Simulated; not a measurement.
A bare Mg wire along [0001], 31 atoms a period, relaxed period 5.037 Å, atoms relaxed at each strain.

```tsv
strain	energy (meV a period)	axial force (nN)
-0.015	+37.8	-1.59
+0.015	+34.6	+1.45
```

Level of theory: PBE (plane waves to 420 eV, PAW). Mesh 1×1×12. No spin polarisation. Periodic along z alone, with about 11 Å of vacuum beside it. An idealised model, cut from the bulk lattice. It keeps the symmetry and period of its start, so it need not be a minimum against all distortions. Buckling under compression is shut out by symmetry and the short period. Energies are free energies at a Fermi–Dirac width of 0.05 eV, from the unstrained cell.

Largest distance between nuclei across the axis 12.4 Å.

Q: Work out the axial stiffness dF/dε in two ways, and what it means for a modulus.

A: From the forces: (+1.45 − (-1.59))/0.030 = 101 nN. From the energies: (E₊ + E₋)/(ε² c) = 0.0724 eV/(0.015² × 5.037 Å) = 63.9 eV/Å = 102 nN. The two agree to within 2 %. A modulus needs an area, which is a convention at this size: a disc as wide as the nuclei (12.4 Å) gives 84 GPa, one 2.5 Å wider 58 GPa.
